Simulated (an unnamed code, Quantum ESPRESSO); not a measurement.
MoP (P-6m2, 2 atoms in the cell) computed with different codes at matched settings

Zone-centre phonon calculation.

```xyz
2
Lattice="3.2348 0.0000 0.0000 -1.6174 2.8014 0.0000 0.0000 0.0000 3.1823" Properties=species:S:1:pos:R:3 pbc="T T T"
Mo     0.0000     0.0000     0.0000
P      0.0000     1.8676     1.5911
```

Shared settings, as the unnamed code writes them: kpoints.mp_grid.grid = 8 8 7; scf.occupations.method = fermi_dirac; scf.occupations.width = 0.0073 Ry. Potentials and cutoffs stand in the table.

| code | model | highest zone-centre frequency (cm⁻¹) | cutoff |
|---|---|---|---|
| Quantum ESPRESSO | LDA (PZ), GBRV 1.5 ultrasoft (LDA) pseudopotentials | 396 | 40 Ry |
| unnamed code | LDA (PW92), default PAW files made with PBE | 395 | default |

On the unnamed code's run: spin polarisation is off; with an odd number of electrons in the cell that forces a metal, and a magnetic state may lie lower.

The spread over the programs that give each value: highest zone-centre frequency within 1.0 cm⁻¹.

The same LDA comes in different parametrisations, which differ slightly.

The starting cell comes from a database of computed structures (which also holds hypothetical and non-ambient phases and stackings), without a prior relaxation at this level.

Keys are those of the unnamed code.
